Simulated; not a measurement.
Take Ge in the diamond structure (space group Fd-3m, No. 227) as the base.

Space group Fd-3m, origin choice 1 (No. 227); a = b = c = 5.700 Å, α = β = γ = 90.00°

```csv
atom,site,symmetry,x,y,z
Ge,8a,-43m,0.0000,0.0000,0.0000
```
(The calculation used a cell of 2 atoms; values per cell refer to that cell.)

Levels (PAW): PBE-D3(BJ) (420 eV, scalar-relativistic without spin-orbit coupling); r2SCAN (500 eV, no spin-orbit coupling); PBE+SOC (420 eV, spin-orbit coupling included).

One geometry, relaxed with PBE-D3(BJ), under each level:

```json
[
 {"level": "PBE-D3(BJ)", "band gap": "zero"},
 {"level": "r2SCAN", "band gap": "…"},
 {"level": "PBE+SOC", "band gap": "zero"}
]
```

Give the withheld r2SCAN results.


- r2SCAN, band gap: 0.23 eV

The other levels were not relaxed again; they use the same geometry. Differences between runs with and without spin-orbit coupling are approximate. Relaxations can't break the symmetry they start with, and stability was not tested. The base started in C2/m and relaxed to Fd-3m at this level. A zero or small gap at this level can be the functional's error rather than a property of the material.
